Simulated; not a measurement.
**Convergence series on Pd3Rb4S12P3 (Pm-3n, 44 atoms in the cell)**

```xyz
44
Lattice="12.1651 0.0000 0.0000 0.0000 12.1651 0.0000 0.0000 0.0000 12.1651" Properties=species:S:1:pos:R:3 pbc="T T T"
Pd     0.0000     0.0000     6.0825
Pd     6.0825     6.0825     0.0000
Pd     6.0825     0.0000     0.0000
Pd     0.0000     6.0825     6.0825
Pd     6.0825     0.0000     6.0825
Pd     0.0000     6.0825     0.0000
Rb     3.0413     3.0413     3.0413
Rb     3.0413     9.1238     9.1238
Rb     9.1238     9.1238     3.0413
Rb     9.1238     3.0413     9.1238
Rb     9.1238     9.1238     9.1238
Rb     9.1238     3.0413     3.0413
Rb     3.0413     3.0413     9.1238
Rb     3.0413     9.1238     3.0413
S      1.7312     1.5936     6.0825
S      4.4889     7.8137     0.0000
S     10.4338    10.5714     6.0825
S      7.6762     4.3513     0.0000
S      1.7312    10.5714     6.0825
S      4.4889     4.3513     0.0000
S     10.4338     1.5936     6.0825
S      7.6762     7.8137     0.0000
S      6.0825     1.7312     1.5936
S      0.0000     4.4889     7.8137
S      6.0825    10.4338    10.5714
S      0.0000     7.6762     4.3513
S      6.0825     1.7312    10.5714
S      0.0000     4.4889     4.3513
S      6.0825    10.4338     1.5936
S      0.0000     7.6762     7.8137
S      4.3513     0.0000     7.6762
S      1.5936     6.0825     1.7312
S      7.8137     0.0000     4.4889
S     10.5714     6.0825    10.4338
S      4.3513     0.0000     4.4889
S      1.5936     6.0825    10.4338
S      7.8137     0.0000     7.6762
S     10.5714     6.0825     1.7312
P      3.0413     0.0000     6.0825
P      6.0825     9.1238     0.0000
P      9.1238     0.0000     6.0825
P      6.0825     3.0413     0.0000
P      0.0000     6.0825     9.1238
P      0.0000     6.0825     3.0413
```

Level of theory: LDA (PW92), default PAW files made with PBE (plane waves).

The starting cell comes from a database of published, mostly measured structures (it also holds non-ambient and calculated ones), without a prior relaxation at this level. Its lattice was rescaled by a random factor within 2.5 % of one. Spin polarisation is off. The program's pressure includes its estimate of the finite-basis (Pulay) stress.

Held fixed: basis.ecutwfc = 30.9 Ry; kpoints.mp_grid.grid = 1 1 1; hamiltonian.xc = lda; hamiltonian.pseudopotentials = {kind: paw} (the program's default PAW files); scf.occupations.method = gaussian; scf.occupations.width = 0.0147 Ry.

ΔF is the free energy per atom less that of the last row (4).

| basis.xc_grid | ΔF (meV/atom) | pressure (GPa) | largest force (eV/Å) |
|---|---|---|---|
| 1 | 0.00 | -1.67 | 0.371 |
| 2 | 0.00 | -1.67 | 0.371 |
| 3 | 0.00 | -1.67 | 0.371 |
| 4 | 0.00 | -1.67 | 0.371 |

Pressure within 0.05 GPa of the last row: from basis.xc_grid = 1 on, the coarsest one. The value it settles on is -1.67 GPa at this level of theory and with the other settings as held.

Largest force within 0.01 eV/Å of the last row: from basis.xc_grid = 1 on, the coarsest one. The value it settles on is 0.371 eV/Å at this level of theory and with the other settings as held.

Keys are those of the program.
